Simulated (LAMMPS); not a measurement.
One set-up with several potentials: a periodic row of edge dislocations in Ni (fcc), 136 Å (CuNi.eam.alloy, universal-3) or 141 Å (the other three) apart on the (111) plane, under a shear stress of 100 MPa at 300 K.

Models:
- EAM-type CuNi.eam.alloy: classical MD, pair style eam/alloy, file CuNi.eam.alloy (LAMMPS); Onat and Durukanoglu, J Phys Cond Matt, 26, 035404 (2014)
- EAM-type Ni.adp: classical MD, pair style adp, file Ni.adp (LAMMPS); Mishin et al, Acta Mater, 53, 4029 (2005)
- EAM-type NiAlH_jea.eam.alloy: classical MD, pair style eam/alloy, file NiAlH_jea.eam.alloy (LAMMPS); Moody and Baskes, Modell Sim Mater Sci Eng, 3, 289-307 (1995)
- EAM-type smf7: classical MD, pair style eam, the elements' _smf7.eam files (smf7) (LAMMPS); Foiles, Phys Rev B 32, 7685 (1985)
- EAM-type universal-3 set of Foiles, Baskes and Daw: classical MD, pair style eam, the elements' _u3.eam files (universal-3 set of Foiles, Baskes and Daw) (LAMMPS); Foiles et al, Phys Rev B, 33, 7983 (1986)

```tsv
potential	speed	drag
EAM-type CuNi.eam.alloy	1549 ± 6 m/s	1.6e-5 Pa s
EAM-type Ni.adp	1796 ± 4 m/s	1.4e-5 Pa s
EAM-type NiAlH_jea.eam.alloy	1680 ± 11 m/s	1.5e-5 Pa s
EAM-type smf7	1683 ± 7 m/s	1.5e-5 Pa s
EAM-type universal-3 set of Foiles, Baskes and Daw	1530 ± 13 m/s	1.6e-5 Pa s
```

Caution: at such speeds drag grows with speed, so τ b / v is not the low-speed coefficient.

The ± values are statistical; the model's systematic error is not in them.
